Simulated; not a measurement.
## Effective masses and thermopower of TlBr under load (space group Cmmm)

Consider the following.

```
TlBr
1.0
    3.88267     0.06707     0.00000
    0.06707     3.88267     0.00000
    0.00000     0.00000     3.80967
Tl Br
1 1
Direct
  0.00000   0.00000   0.00000
  0.50000   0.50000   0.50000
```

These are PBEsol+D3BJ with spin-orbit coupling, rigid bands (plane waves, PAW) values and carry that method's errors. Condition of this run: uniaxial stress along [110] of -1 GPa (compression positive) (the target of the relaxation). Cell: cell and atoms relaxed with PBEsol+d3bj, then loaded as said.

band gap: 0.66 eV
electron conductivity mass (300 K, dilute): 0.28 (x), 0.28 (y), 0.26 (z) mₑ
hole conductivity mass (300 K, dilute): 0.26 (x), 0.26 (y), 0.43 (z) mₑ
effective density of states N_c (300 K): 3.6e18 cm⁻³
effective density of states N_v (300 K): 9.0e18 cm⁻³
density-of-states mass, electrons: 0.27 mₑ
density-of-states mass, holes: 0.50 mₑ
Seebeck coefficient, n-type 1e19 cm⁻³, 300 K: -143 μV/K
Seebeck coefficient, p-type 1e19 cm⁻³, 300 K: 222 μV/K

Rigid bands; masses and Seebeck coefficients take one relaxation time τ for all states and one kind of carrier; polarons and phonon drag are left out. Geometry: cell and atoms relaxed with PBEsol+D3(BJ).

PBEsol with a dispersion correction tends to overbind, so the cell can be several per cent short, in bad cases over ten, which usually narrows a gap: TlBr under load (space group Cmmm).
